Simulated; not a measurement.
A structure of (Ru,Os) alloy cell OsRu (hexagonal close-packed start) off equilibrium:

```yaml
crystal:
  lattice:
    - [0.00013, -4.75787, -4.32967]
    - [-0.00013, 4.75787, -4.32967]
    - [5.49443, -0.00015, 4.32967]
  atoms:
    - { symbol: Ru, position: [0.58364, 0.41694, 0.25039] }
    - { symbol: Ru, position: [0.20734, 0.54182, 0.99986] }
    - { symbol: Ru, position: [0.70804, 0.04252, 0.99986] }
    - { symbol: Os, position: [0.33430, 0.16516, 0.74818] }
    - { symbol: Os, position: [0.45872, 0.79254, 0.50135] }
    - { symbol: Os, position: [0.95881, 0.29263, 0.50135] }
    - { symbol: Ru, position: [0.08345, 0.91674, 0.25039] }
    - { symbol: Os, position: [0.83302, 0.66388, 0.74818] }
    - { symbol: Ru, position: [0.54082, 0.20866, 0.49948] }
    - { symbol: Os, position: [0.16586, 0.33242, 0.24827] }
    - { symbol: Os, position: [0.66626, 0.83175, 0.24800] }
    - { symbol: Ru, position: [0.29198, 0.95907, 0.00105] }
    - { symbol: Os, position: [0.41863, 0.58383, 0.75246] }
    - { symbol: Ru, position: [0.91779, 0.08351, 0.75130] }
    - { symbol: Ru, position: [0.03955, 0.70806, 0.49761] }
    - { symbol: Os, position: [0.79181, 0.46048, 0.00229] }
```

All values below come from PBE (plane waves to 420 eV, PAW). Spin–orbit coupling is left out; the runs are not spin-polarised. Its k-point mesh 6×6×6, Fermi–Dirac width 0.05 eV.

Q: What forces act on the atoms (eV/Å, in the order given), and what is the pressure?

A: 
```csv
atom,Fx,Fy,Fz
Ru1,-0.050,0.041,0.044
Ru2,0.040,0.029,-0.001
Ru3,0.040,0.029,0.001
Os4,0.159,0.026,0.009
Os5,-0.120,-0.144,0.036
Os6,-0.120,-0.144,-0.036
Ru7,-0.050,0.041,-0.044
Os8,0.159,0.026,-0.009
Ru9,-0.028,-0.058,0.000
Os10,0.170,0.098,0.000
Os11,0.124,0.163,0.000
Ru12,-0.079,0.103,0.000
Os13,-0.186,-0.041,0.000
Ru14,-0.034,-0.095,0.000
Ru15,0.144,-0.111,0.000
Os16,-0.169,0.037,0.000
```

Pressure: -3.27 GPa.
